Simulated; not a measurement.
This input is the reference run, LiCl in the rock salt structure (space group Fm-3m, No. 225), computed with an electronic-structure code, PBE, PAW, cutoff 420 eV, scalar-relativistic without spin-orbit coupling:

Input:
```yaml
crystal:
  lattice:
    - [0, 2.575186215, 2.575186215]
    - [2.575186215, 0, 2.575186215]
    - [2.575186215, 2.575186215, 0]
  atoms:
    - { symbol: Li, position: [0, 0, 0] }
    - { symbol: Cl, position: [0.5, 0.5, 0.5] }
basis: { ecutwfc: 420, ecutrho_ratio: 4, xc_grid: 2, fft_grid_basis: typed }
kpoints: { mp_grid: { grid: [11, 11, 11] } }
hamiltonian:
  xc: pbe
  dispersion: none
  pseudopotentials: { kind: paw }
scf: { occupations: { method: fermi_dirac, width: 0.05 }, convergence: { dr2_threshold: 0.0000000002 } }
output: { forces: true, stress: true }
checkpoint: { write: state.ck, write_every: 1000 }
```

Task: Write the input for this change: biaxial strain +0.42 %, plane normal [111], relaxed out of plane (Cartesian); in-plane vectors clamped, the third vector and the atoms free.

Result: 
Input:
```yaml
crystal:
  lattice:
    - [3.6571590966, 0, 0]
    - [1.8285795483, 3.1671926834, 0]
    - [1.8285795483, -1.0557308945, 2.9673244142]
  atoms:
    - { symbol: Li, position: [0, 0, 0] }
    - { symbol: Cl, position: [0, 0.5, 0.5] }
basis: { ecutwfc: 420, ecutrho_ratio: 4, xc_grid: 2, fft_grid_basis: typed }
kpoints: { mp_grid: { grid: [11, 11, 11] } }
hamiltonian:
  xc: pbe
  dispersion: none
  pseudopotentials: { kind: paw }
scf: { occupations: { method: fermi_dirac, width: 0.05 } }
relax: { f_tol: 0.005, max_steps: 50, cell: { stress_tol: 0.01, fix: [a, b, gamma] } }
output: { forces: true, stress: true }
checkpoint: { write: state.ck, write_every: 1000 }
```
This is the input that was run; other choices of cell and start would serve too.

No phonon test of stability was made.
